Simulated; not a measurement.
An input (PBE, no spin-orbit coupling):

Input:
```yaml
crystal:
  lattice:
    - [0, 3.1514586239, 3.1514586239]
    - [3.1514586239, 0, 3.1514586239]
    - [3.1514586239, 3.1514586239, 0]
  atoms:
    - { symbol: S, position: [0.25, 0.25, 0.25] }
    - { symbol: Ca, position: [0, 0, 0] }
basis: { ecutwfc: 420, ecutrho_ratio: 4, xc_grid: 2, fft_grid_basis: typed }
kpoints: { mp_grid: { grid: [9, 9, 9] } }
hamiltonian:
  xc: pbe
  dispersion: none
  pseudopotentials: { kind: paw }
scf: { occupations: { method: fermi_dirac, width: 0.05 }, convergence: { dr2_threshold: 0.0000000002 } }
output: { forces: true, stress: true }
checkpoint: { write: state.ck, write_every: 1000 }
```

Task: Which symmetry and how many k-points will the program report, and about how many plane waves at Γ?

Result: Space group F-43m (ITA 216) with 24 operations, k-points 35 of 729, and 1243 plane waves at Γ.

Stability against distortions was not tested. The cell was made from BeS by this change: Be → Ca; the result is a hypothetical phase, not in the database extracts checked.
